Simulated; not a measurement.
Base system: Si in the diamond structure (space group Fd-3m, No. 227; a = 5.4443 Å).

The other end (x = 1) is Ge in the diamond structure (space group Fd-3m, No. 227): 22.84 Å³/atom, gap 0.36 eV.

Computed with r2SCAN, PAW, 500 eV (no SOC).

Before the change:

The shortest interatomic distance is 2.357 Å.

The change: Ge replaces 50.0 % of the Si, ordered in a cell of 8 atoms (starting symmetry Pmm2) and fully relaxed.

Tabulated Pauling electronegativity and covalent radius: Si 1.90, 1.11 Å; Ge 2.01, 1.20 Å.

Starting cell:

```xyz
8
Lattice="-2.7809 0.0000 -2.7809 0.0000 -5.5617 0.0000 -5.5617 0.0000 5.5617" Properties=species:S:1:pos:R:3 pbc="T T T"
Ge    -5.5617    -2.7809     5.5617
Si    -2.7809     0.0000     0.0000
Si    -2.7809    -2.7809     2.7809
Si    -5.5617     0.0000     2.7809
Si    -6.9522    -1.3904     4.1713
Ge    -1.3904    -4.1713     1.3904
Ge    -4.1713    -1.3904     1.3904
Ge    -4.1713    -4.1713     4.1713
```

Q: What happens to the shortest interatomic distance?

A: The shortest interatomic distance stays essentially unchanged (2.357 Å against 2.359 Å).

Q: Estimate the effect on the mixing energy.

A: The mixing energy is +10 meV/atom.

These are small ordered cells, not random alloys; other orderings at the same x differ. Stability against distortions was not tested.
